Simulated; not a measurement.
The reference is La3In in the Cu3Au type structure (space group Pm-3m, No. 221; relaxed with 0.1 eV smearing).

```
La3In
1.0
    4.97041     0.00000     0.00000
    0.00000     4.97041     0.00000
    0.00000     0.00000     4.97041
La In
3 1
Cartesian
  2.48521   2.48521   0.00000
  0.00000   2.48521   2.48521
  2.48521   0.00000   2.48521
  0.00000   0.00000   0.00000
```

Cartesian axes are those of the cell as printed.

Computed with plane-wave PAW DFT at the PBEsol level (unnamed code 420 eV), scalar-relativistic without spin-orbit coupling.

Now apply this change: a pure shear with ε_xz = ε_zx = -0.0126, atoms relaxed at fixed cell.

Question: Predict the stress tensor and what it implies for the stiffness.

Answer: Stress of the strained cell less that of the base (GPa, compression positive):
```
    0.0     0.0     0.7
    0.0     0.0     0.0
    0.7     0.0     0.0
```

Then −Δσ/γ with γ = 2ε = -0.0252 gives secant stiffness values (nonlinear terms included at this strain): C55 ≈ 28 GPa.

No phonon test of stability was made.
